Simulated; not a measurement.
Unnamed-code run on Li3N (P1, 4 atoms in the cell): self-consistent single point

Level of theory: HSE06, PAW files made with PBE (plane waves; the unnamed code).

This input was run:

Unnamed-code input:
```yaml
# Li3N
crystal:
  lattice:
    - [3.609730, 0.000000, 0.000000]
    - [-1.804865, 3.126118, 0.000000]
    - [0.000000, 0.000000, 3.854640]
  atoms:
    - { symbol: Li, position: [0.001213, -0.000578, 0.498317] }
    - { symbol: Li, position: [0.330248, 0.658723, 0.004137] }
    - { symbol: Li, position: [0.661232, 0.328478, 0.000577] }
    - { symbol: N, position: [0.007307, 0.013377, -0.003032] }
basis:
  ecutwfc: 30.9 Ry
kpoints:
  mp_grid:
    grid: [7, 7, 5]
hamiltonian:
  xc: hse06
  pseudopotentials:
    paw: { folder: ./paw }
    kind: paw
scf:
  occupations:
    method: fixed
output:
  forces: true
  eigenvalues: true
  stress: true
```

Output, abridged:

```
WARN output.stress: scf.convergence.dr2_threshold = 1e-7 eV (the SCF's general default) is looser than the 4e-10 eV advised for a printed stress (1e-10 eV for …
WARN output.stress: scf.exx.energy_threshold = 1e-6 eV is looser than the 4e-8 eV advised for a stress under a hybrid functional (1e-8 eV for each atom of the …
WARN dft: RAYON_NUM_THREADS=1 ignored (pool sized by the plan → 1); use --threads N
Pseudopotentials: kind: paw
Pseudopotential: Li, paw, valence charge 3
Pseudopotential: N, paw, valence charge 5
davidson cushion auto → on  (no smearing: the cushion is to keep the highest requested band from converging to the state above it …
Crystal: 4 atoms, lattice volume = 43.497 Å³
Basis set: ecut = 420.4159175005146 eV, 841 PW (Γ), exchange–correlation on 50×50×54 points (8 copies of the dense FFT grid, shifted against one another)
Bands: 11, of which v1, the nominal top of the filled ones, is band 7 counted from 1 (6 counted from 0)
Symmetry: 1 space group operations
Space group: P1 (ITA 1), of the structure as read, at distance tolerance 3.5e-5 Å
k-points: 123 of 245 (time reversal used)
PAW frozen core: N, regenerated for the run's functional, and the local potential with it
Initial density: superposition of atomic densities (chi_scale 0.1, normalization cell, long waves kept (reshape's long-wave potential 0.02 eV rms))
Initial wavefunctions: pseudopotential atomic-orbital guess
Eigensolver: davidson
Functional: x = pbe(κ = 0.804, μ = 0.2195149727645171), c = pbe(β = 0.06672455060314922), warm-up for x = pbe(κ = 0.804, μ = 0.2195149727645171) + 0.25 (exact − pbe) at short range (hse, ω = 0.20786987370883472 Å⁻¹), c = pbe(β = [...]
   [... inner SCF lines left out ...]
SCF 1 stopped early in 6 iterations: F = -999.573687 eV  dr2 = 3.30e-6
Functional: x = pbe(κ = 0.804, μ = 0.2195149727645171) + 0.25 (exact − pbe) at short range (hse, ω = 0.20786987370883472 Å⁻¹), c = pbe(β = 0.06672455060314922); HSE06 as pw.x's `hse` composes it (authors' and Libxc's form: `xc: wpbeh`)
Exchange kernel: α = 0.2500, screened, ω = 0.2079 Å⁻¹, Wigner–Seitz truncation, v(0) = 1046.0747 eV·Å³, q-mesh 7×7×5, nearest image of the exchange supercell L = 19.27 Å, pair-density grid 18×18×18, without the augmentation charges, whose exchange [...]
SCF 2 stopped early in 6 iterations: F = -999.547018 eV  dr2 = 3.49e-7
hybrid outer 1: dexx = +5.848e-3 eV, tail = 5.33e-6 eV
Exchange kernel: α = 0.2500, screened, ω = 0.2079 Å⁻¹, Wigner–Seitz truncation, v(0) = 1046.0747 eV·Å³, q-mesh 7×7×5, nearest image of the exchange supercell L = 19.27 Å, pair-density grid 18×18×18, without the augmentation charges, whose exchange [...]
SCF 3 converged in 4 iterations: F = -999.547046 eV  dr2 = 7.41e-10
hybrid outer 2: dexx = +5.862e-8 eV, tail = 2.82e-9 eV, Δε = 9.99e-4 eV (about 2.50e-5 eV left of the loop's levels), ΔF = 5.81e-4 eV/Å (tail 1.38e-4)
hybrid SCF converged: 2 outer / 10 inner (+6 warm-up), last move |dexx| = 5.86e-8 eV, tail = 2.82e-9 eV
Stability not checked (fock_operator)
Free energy (F): -999.547046 eV
Frozen-core exchange: fock
Harris-Foulkes:  -999.547046 eV  (|F-HF|=3.86e-10)
Internal energy: -999.547046 eV  (E = F + TS)
E sigma→0 (E₀):  -999.547046 eV
Fermi energy:    1.725928 eV
--- Per-component energies (eV) ---
  E_band       = -291.608911
  E_kinetic    = 179.290037
  E_local      = -665.013079  (includes V_loc(G=0)·N_el)
  E_nonlocal   = -23.679591
  E_hartree    = 216.936851
  E_xc         = -71.243731
  E_vxc        = -89.893435  (∫ρ·V_xc dr)
  E_exx        = -47.597749  (= α·E_x^exact, valence–valence)
  E_paw        = -168.570955  (= ΣΔE_a)
  E_vpaw       = -30.992320  (= ΣTr[D̂ρ^β])
  E_aug_tail   = 0.001621  (compensation charges beyond the density's cutoff)
  E_ewald      = -419.648303
  E_core_change = -0.022147  (= ΣΔE_core)
  E_smearing   = -0.000000  (= −TS)
  E_closure    = -0.000000  (closes the sum)
  Σ components = -999.547046   (vs F -999.547046, Δ=1.14e-13)
--- Forces (eV/Å), atoms counted from 1 ---
  atom   1  Li    -0.01515874     0.01469492     0.01131212
  atom   2  Li    -0.05288652     0.20593844    -0.07382174
  atom   3  Li     0.09642267     0.07748779    -0.07369241
  atom   4  N     -0.02837931    -0.29812536     0.13619532
  max |Σ_I F_I| component: 6.71e-6 eV/Å
--- Stress (GPa, compression-positive) ---
       -0.435664      -0.208488      -0.003245
       -0.208485      -0.565643       0.033148
       -0.003245       0.033147      -0.679805
  P = ⅓ Tr σ = -0.5604 GPa (-5.604 kbar)
  The stress holds the Pulay correction. Without it, at fixed plane waves, as pw.x and ABINIT print it: P = -0.6544 GPa
--- Band table (eV; the first three rows and the last of 123) ---
  k-point 0: bands = ["-45.6391", "-45.2726", "-45.2186", "-11.0609", "0.0556", "1.4790", "1.5258", "3.7361", "10.4039", "10.4806", "11.6959"]
  k-point 1: bands = ["-45.6377", "-45.2726", "-45.2196", "-11.0790", "-0.4862", "1.5534", "1.6001", "4.8096", "10.6555", "10.7359", "11.1897"]
  k-point 2: bands = ["-45.6354", "-45.2725", "-45.2213", "-11.1083", "-1.0851", "1.6791", "1.7259", "6.6016", "10.1661", "11.1763", "11.2613"]
  k-point 122: bands = ["-45.5388", "-45.3668", "-45.2195", "-10.9849", "-0.3224", "0.4743", "0.8154", "5.8704", "8.5749", "10.6827", "12.6192"]
```

The run converged, with 16 iterations in all over 3 SCF loops.

The starting cell comes from a database of computed structures (which also holds hypothetical and non-ambient phases and stackings), without a prior relaxation at this level. Its atoms were displaced at random from the sites of space group no. 191. The unnamed code's pressure includes its estimate of the finite-basis (Pulay) stress.

Cost on one core of a shared machine: roughly 2 min.
